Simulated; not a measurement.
The parent structure is TiO2 in the rutile structure (space group P4_2/mnm, No. 136; a = 4.643 Å, c = 2.964 Å). Axes: x, y, z lie along a, b, c of the conventional cell.

Method: PBE, scalar-relativistic without spin-orbit coupling.

Base values:

- Valence-band top at Γ: 0.00, -0.43, -0.43 eV
- Pressure: 0.00 GPa
- Electron mass: 0.58 mₑ along c, 1.2 mₑ across (at Γ)

It is then changed as follows: the symmetric strain tensor [-0.0088 0.0033 -0.0049; 0.0033 -0.0169 -0.0029; -0.0049 -0.0029 0.0061], atoms relaxed at fixed cell.

Q: Estimate the effect on the valence-band top at Γ, pressure, energy relative to the base and electron mass.

A: The valence-band top at Γ (three highest levels, from the VBM) changes from 0.00, -0.43, -0.43 eV to 0.00, -0.43, -0.47 eV; the pressure (mean of the normal stresses, compression positive) goes from zero to 3.69 GPa; the energy increases by 4.8 meV/atom; the electron mass goes from 0.58 mₑ along c, 1.2 mₑ across (at Γ) to 0.58 mₑ along z, 1.2 mₑ across (at Γ).

The levels and masses belong to the bands next to the band gap. Effective masses come from finite differences of ±0.01 Å⁻¹. Stability against distortions was not tested. All final runs are without spin polarisation.
